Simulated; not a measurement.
This concerns the energy of configuration A over configuration B. The value is E(A) − E(B).

Cell A: a stack of composition Cr20Fe24 built on Fe (bcc, Im-3m) (100), with 24 atoms on that crystal's sites, 44 atoms, square cell of 5.66 Å (32.1 Å²), symmetry Cm within 0.02 Å, 14.2 Å thick under 16 Å of vacuum, in-plane vectors held at the crystal's, which may strain the added film; planes from bottom to top: Fe4 × 2 | CrFe3 | Cr3Fe | Cr4 × 4 | Fe4 × 3; spin state with PBE: moments up on 12 and down on 12 Fe atoms, smaller ones on Cr, net moment 0.2 μB a cell, k-point mesh 6×6×1.
```yaml
crystal:
  lattice:
    - [5.66368, 0.00000, 0.00000]
    - [0.00000, 5.66368, 0.00000]
    - [0.00000, 0.00000, 30.13458]
  atoms:
    - { symbol: Fe, position: [0.99879, 0.99879, 0.26387] }
    - { symbol: Fe, position: [0.25019, 0.25019, 0.31023] }
    - { symbol: Cr, position: [0.99822, 0.99822, 0.35878] }
    - { symbol: Fe, position: [0.24930, 0.24930, 0.40567] }
    - { symbol: Cr, position: [0.99906, 0.99906, 0.45274] }
    - { symbol: Cr, position: [0.25017, 0.25017, 0.49966] }
    - { symbol: Cr, position: [0.00057, 0.00057, 0.54751] }
    - { symbol: Cr, position: [0.25017, 0.25017, 0.59432] }
    - { symbol: Fe, position: [0.00035, 0.00035, 0.64100] }
    - { symbol: Fe, position: [0.25028, 0.25028, 0.68977] }
    - { symbol: Fe, position: [0.00049, 0.00049, 0.73602] }
    - { symbol: Fe, position: [0.99813, 0.50087, 0.26416] }
    - { symbol: Fe, position: [0.24948, 0.74940, 0.31052] }
    - { symbol: Fe, position: [0.99996, 0.49871, 0.35825] }
    - { symbol: Cr, position: [0.24788, 0.74876, 0.40597] }
    - { symbol: Cr, position: [0.99899, 0.50081, 0.45224] }
    - { symbol: Cr, position: [0.25038, 0.74999, 0.50023] }
    - { symbol: Cr, position: [0.00071, 0.50024, 0.54723] }
    - { symbol: Cr, position: [0.25023, 0.75017, 0.59464] }
    - { symbol: Fe, position: [0.00032, 0.50028, 0.64090] }
    - { symbol: Fe, position: [0.25026, 0.75016, 0.68981] }
    - { symbol: Fe, position: [0.00045, 0.50010, 0.73602] }
    - { symbol: Fe, position: [0.50087, 0.99813, 0.26416] }
    - { symbol: Fe, position: [0.74940, 0.24948, 0.31052] }
    - { symbol: Fe, position: [0.49871, 0.99996, 0.35825] }
    - { symbol: Cr, position: [0.74876, 0.24788, 0.40597] }
    - { symbol: Cr, position: [0.50081, 0.99899, 0.45224] }
    - { symbol: Cr, position: [0.74999, 0.25038, 0.50023] }
    - { symbol: Cr, position: [0.50024, 0.00071, 0.54723] }
    - { symbol: Cr, position: [0.75017, 0.25023, 0.59464] }
    - { symbol: Fe, position: [0.50028, 0.00032, 0.64090] }
    - { symbol: Fe, position: [0.75016, 0.25026, 0.68981] }
    - { symbol: Fe, position: [0.50010, 0.00045, 0.73602] }
    - { symbol: Fe, position: [0.50148, 0.50148, 0.26359] }
    - { symbol: Fe, position: [0.74973, 0.74973, 0.31066] }
    - { symbol: Fe, position: [0.50079, 0.50079, 0.35869] }
    - { symbol: Cr, position: [0.75085, 0.75085, 0.40586] }
    - { symbol: Cr, position: [0.50206, 0.50206, 0.45251] }
    - { symbol: Cr, position: [0.74993, 0.74993, 0.50042] }
    - { symbol: Cr, position: [0.50046, 0.50046, 0.54744] }
    - { symbol: Cr, position: [0.75020, 0.75020, 0.59457] }
    - { symbol: Fe, position: [0.50029, 0.50029, 0.64098] }
    - { symbol: Fe, position: [0.75020, 0.75020, 0.68976] }
    - { symbol: Fe, position: [0.50015, 0.50015, 0.73604] }
```
Directions of the spins with PBE, in the order of the atoms (0 for the Cr atoms, whose moments are smaller, e.g. −0.63 μB on the third atom): + + 0 + 0 0 0 0 - - - + + + 0 0 0 0 0 - - - + + + 0 0 0 0 0 - - - + + + 0 0 0 0 0 - - -.

Cell B: a stack of composition Cr20Fe24 built on Fe (bcc, Im-3m) (100), with 24 atoms on that crystal's sites, 44 atoms, square cell of 5.66 Å (32.1 Å²), symmetry Cm within 0.02 Å, 14.2 Å thick under 16 Å of vacuum, in-plane vectors held at the crystal's, which may strain the added film; planes from bottom to top: Fe4 × 2 | CrFe3 | Cr3Fe | Cr4 × 4 | Fe4 × 3; spin state with PBE: parallel Fe moments, net moment 56.4 μB a cell, k-point mesh 6×6×1.
```xyz
44
Lattice="5.6637 0.0000 0.0000 0.0000 5.6637 0.0000 0.0000 0.0000 30.1346" Properties=species:S:1:pos:R:3 pbc="T T T"
Fe    -0.0091    -0.0091     7.9567
Fe     1.4173     1.4173     9.3277
Cr    -0.0021    -0.0021    10.8162
Fe     1.4123     1.4123    12.2029
Cr    -0.0047    -0.0047    13.6449
Cr     1.4183     1.4183    15.0521
Cr     0.0026     0.0026    16.5024
Cr     1.4162     1.4162    17.9135
Fe     0.0010     0.0010    19.3236
Fe     1.4170     1.4170    20.7939
Fe     0.0011     0.0011    22.1885
Fe    -0.0137     2.8384     7.9560
Fe     1.4129     4.2436     9.3383
Fe    -0.0003     2.8219    10.7984
Cr     1.4054     4.2424    12.2175
Cr    -0.0015     2.8348    13.6326
Cr     1.4169     4.2479    15.0684
Cr     0.0026     2.8331    16.4951
Cr     1.4162     4.2482    17.9209
Fe     0.0011     2.8325    19.3220
Fe     1.4168     4.2486    20.7956
Fe     0.0008     2.8328    22.1884
Fe     2.8384    -0.0137     7.9560
Fe     4.2436     1.4129     9.3383
Fe     2.8219    -0.0003    10.7984
Cr     4.2424     1.4054    12.2175
Cr     2.8348    -0.0015    13.6326
Cr     4.2479     1.4169    15.0684
Cr     2.8331     0.0026    16.4951
Cr     4.2482     1.4162    17.9209
Fe     2.8325     0.0011    19.3220
Fe     4.2486     1.4168    20.7956
Fe     2.8328     0.0008    22.1884
Fe     2.8417     2.8417     7.9497
Fe     4.2461     4.2461     9.3560
Fe     2.8325     2.8325    10.8108
Cr     4.2592     4.2592    12.2090
Cr     2.8463     2.8463    13.6393
Cr     4.2459     4.2459    15.0779
Cr     2.8333     2.8333    16.5019
Cr     4.2484     4.2484    17.9209
Fe     2.8326     2.8326    19.3234
Fe     4.2487     4.2487    20.7945
Fe     2.8330     2.8330    22.1885
```

Computed with an electronic-structure code (plane waves, PAW), the program's default PAW set, cutoff 420 eV. The structures are at rest with PBE, within the held lattices. Neutral cells; Fermi-Dirac smearing of at most 0.10 eV in the solids, energies taken to zero width. Larger cells are relaxed from a start prepared with the learned potential CHGNet, on a coarser mesh till forces fall under 0.03 eV/Å, which some starts already meet. A dispersion term (D3(BJ), or D4 for r2SCAN) was computed beside these levels and is taken off wherever the name lacks it. Space groups of crystals are read within 0.01 Å. Static lattices, no vibrational contributions. No structure search was made; lower ones may exist. No search over spin orders was made beyond those shown. No correction for cell size. Cell A has symmetry Cm within 0.02 Å and got no random move, so less symmetric positions, which may lie lower, weren't tried. Cell B has symmetry Cm within 0.02 Å and got no random move, so less symmetric positions, which may lie lower, weren't tried.

**Question.** Predict the value from PBE.

**Answer.** 0.18 eV for A less B, so B lies lower.

The program is a first-principles code.
